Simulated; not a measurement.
Take WS2 in the 2H-MoS2 type structure (space group P6_3/mmc, No. 194; a = 3.1543 Å, c = 12.1409 Å; layered, stacked along the Cartesian z axis) as the base. Axes: x lies along a and z along c of the hexagonal cell.

The values are results of plane-wave PAW DFT at the PBE-D3(BJ) level (unnamed code 420 eV), no spin-orbit coupling, earlier PAW set, not measurements.

Before the change:

```
Quantity               Result
-------------------  --------
Pressure             0.00 GPa
Smallest direct gap   1.83 eV
```

The change: strain tensor (xx, yy, zz, yz, xz, xy) = (+1.14, +1.82, −0.36, +0.00, +1.17, +0.36) %; the atoms relax in the strained cell.

Question: How does this affect the pressure and smallest direct gap?

Answer: The pressure (mean of the normal stresses, compression positive) goes from zero to -2.81 GPa; the smallest direct gap shrinks by 0.19 eV (1.83 eV → 1.64 eV).

Spin-orbit coupling, missing from the scalar runs, can matter with W. No phonon test of stability was made.
